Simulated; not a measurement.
Functionals compared on OH on the 1x1 (111) surface of ceria (cut with top plane O), one in a 2x2 cell, started at the site 'top Ce', in the program (plane waves, PAW). The structure was relaxed with PBE; the other rows are single points on it, each with its references at the same level. Cutoff 420 eV (500 eV for r2SCAN). The points keep PBE's geometry, so the relaxation of a polaron and the settling of charge on one site are left out. All rows used the same 3x3x1 mesh.

Host crystal: ceria, with a band gap (PBE, scalar-relativistic without spin-orbit coupling).

Model: 38-atom slab, 7.8 Å thick at the start under the adsorbate (thin: gaps and levels are the slab's own), 3x3x1 mesh, Fermi-Dirac 0.01 eV, dipole correction, 16 atoms held, the rest relaxed; no symmetry held; spin-polarised, ending with about 1.0 μB a cell; orders that need a larger cell were not tried, no spin-orbit, no U, no dispersion correction. It is one chosen start, not shown to be the lowest state of the adsorbate. These notes are the PBE run's. r2SCAN: The program's check for a lower electronic state was not made. HSE06: The program's check for a lower electronic state was not made. Adsorption energies are against H2O(g) − ½ H2(g). A negative adsorption energy means that the adsorbate is more stable on the surface than in its reference.

```json
[
 {"functional": "PBE", "adsorption energy (eV)": "2.09", "gap of the slab on its k-mesh (eV)": "1.20", "highest filled level below the top vacuum level (eV)": "6.39", "magnetic moment of the cell (μB)": "1.00"},
 {"functional": "RPBE", "adsorption energy (eV)": "[?]", "gap of the slab on its k-mesh (eV)": "[?]", "highest filled level below the top vacuum level (eV)": "[?]", "magnetic moment of the cell (μB)": "1.00"},
 {"functional": "r2SCAN", "adsorption energy (eV)": "1.99", "gap of the slab on its k-mesh (eV)": "1.72", "highest filled level below the top vacuum level (eV)": "6.67", "magnetic moment of the cell (μB)": "1.00"},
 {"functional": "HSE06", "adsorption energy (eV)": "2.23", "gap of the slab on its k-mesh (eV)": "2.93", "highest filled level below the top vacuum level (eV)": "7.31", "magnetic moment of the cell (μB)": "1.00"}
]
```

**Question.** Some entries are withheld; supply them.

**Answer.** 
- RPBE, adsorption energy (eV): 2.17
- RPBE, gap of the slab on its k-mesh (eV): 1.24
- RPBE, highest filled level below the top vacuum level (eV): 6.28

The program is an electronic-structure code.
